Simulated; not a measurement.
Band offsets of BeSe less BeS at a (001) junction, both in the zinc blende type on the lattice of BeS, plain interfaces, from a 13/5 superlattice relaxed at PBE. Every level ran on that geometry; hybrids on coarser meshes.

Values marked by level come from PBE (plane waves to 420 eV, PAW); HSE06 (plane waves to 420 eV, PAW); HSE06 with spin-orbit coupling (plane waves to 420 eV, PAW). Geometries and values that name no level are of the first. Values not marked SOC have no spin–orbit coupling; PBE gaps are too small against experiment. Its k-point mesh 7×7×1, Fermi–Dirac width 0.01 eV. HSE06 ran on meshes of its own (6×6×4, 5×5×1, 5×5×4, 5×5×3); its edges and gaps are taken over the mesh and over extra points off it, mostly where PBE has its edges.

| level | valence offset (eV) | conduction offset (eV) | alignment |
|---|---|---|---|
| PBE | +1.05 | -0.06 | – |
| HSE06 edges, PBE line-up | (withheld) | (withheld) | (withheld) |
| HSE06 | (withheld) | (withheld) | – |
| HSE06+SOC | (withheld) | (withheld) | (withheld) |

**Question.** Some entries are withheld; supply them.

**Answer.** 
- HSE06 edges, PBE line-up, valence offset (eV): +1.15
- HSE06 edges, PBE line-up, conduction offset (eV): -0.11
- HSE06 edges, PBE line-up, alignment: type I
- HSE06, valence offset (eV): +1.17
- HSE06, conduction offset (eV): -0.09
- HSE06+SOC, valence offset (eV): +1.29
- HSE06+SOC, conduction offset (eV): -0.09
- HSE06+SOC, alignment: type I

Against the last row, PBE's valence offset differs by -0.24 eV and its conduction offset by +0.03 eV (PBE less that row).
